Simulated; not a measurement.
Starting geometry of a relaxation of a model of amorphous Zn₁₂As₁₂Te₃₆, as a machine-learned potential (CHGNet) left it. It is a model cell: composition and starting density were chosen by hand, and all elements were melted together.

```xyz
60
Lattice="12.3650 0.0000 0.0000 0.0000 12.3650 0.0000 0.0000 0.0000 12.3650" Properties=species:S:1:pos:R:3 pbc="T T T"
Zn     7.5257     7.1710     0.0205
Zn     1.1637     7.2325     6.1095
Zn    11.1040     0.5661     1.0983
Zn    12.2979     8.9666     1.9105
Zn     2.9943     0.4562     9.8606
Zn     8.3332    10.4333     1.6495
Zn     3.6465     5.4031    12.1151
Zn     1.9001     5.4606     9.1522
Zn     4.5404     9.1430     3.4186
Zn     4.2205     2.5068     5.6034
Zn     9.4671     3.3106     1.0954
Zn    10.9615     2.6925     5.1191
As     9.5231     0.5679     8.0883
As     6.7004     0.3637    10.8373
As     9.2334     2.9052     7.1277
As     0.4666     9.6479     6.3427
As     8.1165     4.9629     8.3913
As     9.2143     8.6543     7.6746
As     7.9443     6.7803     6.7246
As     7.5121     9.6135     9.2043
As     7.2364    12.0321     8.5227
As     5.2518    10.7688    11.2278
As     9.8696     6.6302     9.0036
As     2.6782    10.7850     6.3222
Te     3.9838     4.3277     7.8263
Te     8.4661     0.7573     1.6344
Te     4.4054     6.4499     3.8979
Te     9.9323     8.9007     3.1199
Te     1.7328     3.7046    11.2199
Te     5.5633     6.5645    10.6084
Te    12.2091     3.0567     1.0542
Te     0.7510     1.6695     9.1172
Te     4.1290     1.7552     1.5736
Te     0.0941     1.1192     3.4540
Te     3.7500     6.9492     6.7942
Te     8.0277     0.1204     4.5631
Te     1.8561     9.6303     3.7070
Te     4.6272    12.0817     3.6266
Te     3.2678     3.7448     3.4071
Te     6.0276     9.1578     1.1519
Te     0.4205     4.9885     4.8487
Te     2.9161    11.8407     0.0314
Te     0.1141    10.9034     0.0320
Te     3.4869    10.3594     8.8793
Te     9.0557     9.5280    11.4560
Te     6.2130     4.7820     0.3355
Te     6.9313     2.6493     5.6014
Te     0.2756     9.8241     9.0030
Te    10.4318     1.1125    10.6118
Te    10.1421     7.2820     0.7305
Te    10.8494    12.1926     5.5116
Te     5.0616     2.1044     9.5800
Te     2.1111     1.1470     6.5572
Te    12.0210     5.5274     7.6534
Te     7.2736     5.8162     4.0331
Te     2.0096     7.1051     0.9991
Te     1.5105     7.7003    10.6384
Te     9.2466     3.6772    10.8315
Te     6.0821    10.3100     5.2730
Te     9.6938     4.4870     3.4985
```

The numbers are results of PBE-D3(BJ), scalar-relativistic without spin-orbit coupling, PAW (unnamed code default set, large-core Te) (plane waves to 420 eV), not measurements. Sampling: one k-point at (1/4, 1/4, 1/4); Fermi-Dirac width 0.05 eV; no spin polarisation. The cell may change its volume and shape.

Bonds are counted up to Zn-Zn 2.93 Å, Zn-As 2.72 Å, Zn-Te 3.22 Å, As-As 2.84 Å, As-Te 2.90 Å, Te-Te 3.20 Å.

What does the relaxation do?

The energy falls by 169 meV/atom in 42 steps, and the largest force component goes from 1.16 to 0.024 eV/Å. The calculation finished and met its thresholds. The volume changes by -6.8 %, to 1761.9 Å³ (the energy change holds a step of up to some meV/atom where a fresh plane-wave basis is taken at the new cell). Stress components of up to 0.0 GPa stay. Mean coordination at one set of cut-offs (metal atoms count anions alone where O, N, F or Cl are present): Zn 4.42 to 4.17, As 2.92 to 3.08, Te 3.22 to 3.03.

Which 12 atoms move most, and how (Å, apart from the cell's own change and a common shift)?


```
atom     dx     dy     dz
----  -----  -----  -----
Te55   1.58  -0.24   1.14
Zn10  -1.54   1.01   0.56
Zn12   0.61  -1.62   0.08
Te46  -0.07   0.38   1.68
Te27  -1.39   0.74  -0.65
Te60   0.59   0.24  -1.53
Te57   1.30  -0.18   0.77
Te33   1.32  -0.31  -0.54
Te51  -0.53  -1.28  -0.16
Zn9   -0.10   1.35  -0.22
Te58  -1.23  -0.46   0.14
Zn11  -1.29  -0.07   0.09
```
